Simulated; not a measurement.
# Hypothetical zinc blende RhSb: element substitutions

Start from RhSb in the zinc blende structure (space group F-43m, No. 216; a hypothetical phase, not in the database extracts checked).

```cif
data_RhSb
_chemical_formula_sum 'Sb1 Rh1'
_space_group_name_H-M_alt 'P 1'
_space_group_IT_number 1
_cell_length_a 4.17496
_cell_length_b 4.17496
_cell_length_c 4.17496
_cell_angle_alpha 60.000
_cell_angle_beta 60.000
_cell_angle_gamma 60.000
loop_
_space_group_symop_operation_xyz
  'x, y, z'
loop_
_atom_site_label
_atom_site_type_symbol
_atom_site_fract_x
_atom_site_fract_y
_atom_site_fract_z
_atom_site_occupancy
Sb1 Sb 0.25000 0.25000 0.25000 1
Rh1 Rh 0.00000 0.00000 0.00000 1
```

Each row replaces one element on all its sites; cell and atoms are relaxed.

The values are results of PBE, PAW, 420 eV (no spin-orbit coupling), not measurements.

```tsv
case	shortest interatomic distance	density
base	2.557 Å	7.25 g/cm³
Rh → W	2.662 Å	8.74 g/cm³
Rh → Ru	2.554 Å	___
Sb → Re	2.401 Å	___
```

Question: Some entries are withheld; estimate them.

Answer: 
- Rh → Ru, density: 7.21 g/cm³
- Sb → Re, density: 11.26 g/cm³

Whether these cells are dynamically stable was not tested. As relaxed here, WSb, RuSb and ReRh are hypothetical phases, not in the database extracts checked. All final runs are without spin polarisation. An odd electron count without spin: WSb and RuSb. WSb has a high density of states at the Fermi level and may be magnetic at this level.
